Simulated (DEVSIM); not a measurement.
Device: Mo/Ta2O5/SiO2/n-Si capacitor, at 300 K.

| layer (left to right) | material | thickness (nm) | Nd (cm⁻³) |
|---|---|---|---|
| 1 | Ta2O5 | 11.0 | - |
| 2 | SiO2 | 1.40 | - |
| 3 | Si | 13000 | 2.1e15 |

Metal gate on the left, work function 4.6 eV. Fixed charge at the semiconductor interface 0 cm⁻² (in units of +e); no interface traps.

Constants are typed, rounded textbook-type inputs, not results; the design itself was drawn at random and stands for no fabricated device. Values at 300 K.

```
parameter      Ta2O5  SiO2       Si
-------------  -----  ----  -------
gap (eV)         4.4     9    1.124
affinity (eV)    3.3   0.9     4.05
permittivity      24   3.9     11.7
Nc (cm⁻³)          -     -  2.86e19
Nv (cm⁻³)          -     -   3.1e19
```

Simulated with DEVSIM: 1D Poisson equation in equilibrium, Boltzmann statistics, complete ionisation; no quantum confinement or tunnelling. Metal contacts follow the ideal Schottky-Mott rule: no Fermi-level pinning, no interface dipoles.

The Ta2O5 thickness was swept, all else fixed.

| Ta2O5 thickness (μm) | capacitance of the dielectric stack (μF/cm²) |
|---|---|
| 0.0044 | 1.63 |
| 0.006 | 1.45 |
| 0.0077 | 1.30 |
| 0.0093 | 1.19 |
| 0.011 | 1.08 |
| 0.013 | 0.983 |

From the first row to the last the capacitance of the dielectric stack goes from 1.63 to 0.983.
